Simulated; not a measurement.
Related cells compared by their band gap.

Cell A: ZrO2 (P2₁/c), 12 atoms in the cell, k-point mesh 8×8×6 on the run's own vectors.
```cif
data_O8Zr4
_chemical_formula_sum 'Zr4 O8'
_space_group_name_H-M_alt 'P 1'
_space_group_IT_number 1
_cell_length_a 5.18931
_cell_length_b 5.24172
_cell_length_c 5.37908
_cell_angle_alpha 90.000
_cell_angle_beta 99.673
_cell_angle_gamma 90.000
loop_
_space_group_symop_operation_xyz
  'x, y, z'
loop_
_atom_site_label
_atom_site_type_symbol
_atom_site_fract_x
_atom_site_fract_y
_atom_site_fract_z
_atom_site_occupancy
Zr1 Zr 0.72429 0.95615 0.78985 1
Zr2 Zr 0.27571 0.04385 0.21015 1
Zr3 Zr 0.27571 0.45615 0.71015 1
Zr4 Zr 0.72429 0.54385 0.28985 1
O1 O 0.06488 0.17384 0.85018 1
O2 O 0.93512 0.82616 0.14982 1
O3 O 0.93512 0.67384 0.64982 1
O4 O 0.06488 0.32616 0.35018 1
O5 O 0.54892 0.25674 0.02471 1
O6 O 0.45108 0.74326 0.97529 1
O7 O 0.45108 0.75674 0.47529 1
O8 O 0.54892 0.24326 0.52471 1
```

Cell B: TiO2 (anatase, I4₁/amd), 6 atoms in the cell; spin state with PBE: run without spin, k-point mesh 10×10×10 on the run's own vectors.
```cif
data_O4Ti2
_chemical_formula_sum 'Ti2 O4'
_space_group_name_H-M_alt 'P 1'
_space_group_IT_number 1
_cell_length_a 3.79850
_cell_length_b 3.79850
_cell_length_c 5.54546
_cell_angle_alpha 110.029
_cell_angle_beta 110.029
_cell_angle_gamma 90.000
loop_
_space_group_symop_operation_xyz
  'x, y, z'
loop_
_atom_site_label
_atom_site_type_symbol
_atom_site_fract_x
_atom_site_fract_y
_atom_site_fract_z
_atom_site_occupancy
Ti1 Ti 0.75000 0.25000 0.50000 1
Ti2 Ti 0.00000 0.00000 0.00000 1
O1 O 0.20641 0.20641 0.41282 1
O2 O 0.95641 0.45641 0.91282 1
O3 O 0.54359 0.04359 0.08718 1
O4 O 0.79359 0.79359 0.58718 1
```

Cell C: TiO2 (rutile, P4₂/mnm), 6 atoms in the cell; spin state with PBE: run without spin, k-point mesh 12×8×8 on the run's own vectors.
Space group P4₂/mnm (No. 136); a = b = 4.6436 Å, c = 2.9637 Å, α = β = γ = 90.00°

```tsv
atom	site	symmetry	x	y	z
Ti	2b	m.mm	0.0000	0.0000	0.5000
O	4g	m.2m	0.3051	0.3051	0.5000
```

Plane-wave PAW calculations with the program, its PAW set soft_1, cutoff 420 eV, 500 eV for r2SCAN. The structures are at rest with PBE; other levels are single points on them. Neutral cells; Fermi-Dirac smearing of at most 0.05 eV in the solids, energies taken to zero width. The lattices are those relaxed with PBE, so at other levels the solids can be strained, which adds to the spread. Cells are local rest points, mostly with their start's symmetry. Spin-orbit coupling is left out. A dispersion term ran beside these levels; it doesn't touch the electrons. Gaps are highest filled to lowest empty Kohn-Sham level on the run's k-point mesh, states of defects and surfaces included; edges off the mesh make the true gap smaller, and under 0.08 eV counts as none; a gap is called direct where the least direct separation is within 0.02 eV of it.

### Question
Give the band gap (eV) at the level r2SCAN, cell by cell.

### Answer
| cell | r2SCAN |
|---|---|
| A | 4.14 (indirect) |
| B | 2.52 (indirect) |
| C | 2.19 (direct) |

With r2SCAN the value is lowest for C and highest for A.

### Question
How do the other levels compare?

### Answer
```tsv
cell	PBE
A	3.66 (indirect)
B	2.14 (indirect)
C	1.86 (direct)
```

With PBE the value is lowest for C and highest for A.
